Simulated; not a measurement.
Start from GaN in the wurtzite structure (space group P6_3mc, No. 186).

```
CELL_PARAMETERS angstrom
      3.21838     0.00000     0.00000
     -1.60919     2.78720     0.00000
      0.00000     0.00000     5.24320
ATOMIC_POSITIONS crystal
  Ga 0.66667 0.33333 0.00096
  Ga 0.33333 0.66667 0.50096
  N  0.66667 0.33333 0.62424
  N  0.33333 0.66667 0.12424
```

Cartesian axes are those of the cell as printed.

Method: DFT with PBE, PAW potentials and a 420 eV plane-wave cutoff, without spin-orbit coupling.

Free-standing slabs (4 atom(s) a layer) normal to the y axis with 15 Å of vacuum; in-plane cell held at bulk.

One change was made to it. Results:

```json
[
 {"quantity": "band gap", "base": "1.71 eV", "after": "2.37 eV"},
 {"quantity": "gap character", "base": "–", "after": "direct at Γ"}
]
```

### Question
Name the change that was made.
(A) 3 layers
(B) 1 layer
(C) 4 layers
(D) 2 layers

### Answer
B, 1 layer. For comparison, the band gap in the other runs: 4 layers gives 1.46 eV; 2 layers gives 1.80 eV; 3 layers gives 1.49 eV.

Stability against distortions was not tested. Labels are those of the standard path for the cell's own space group.
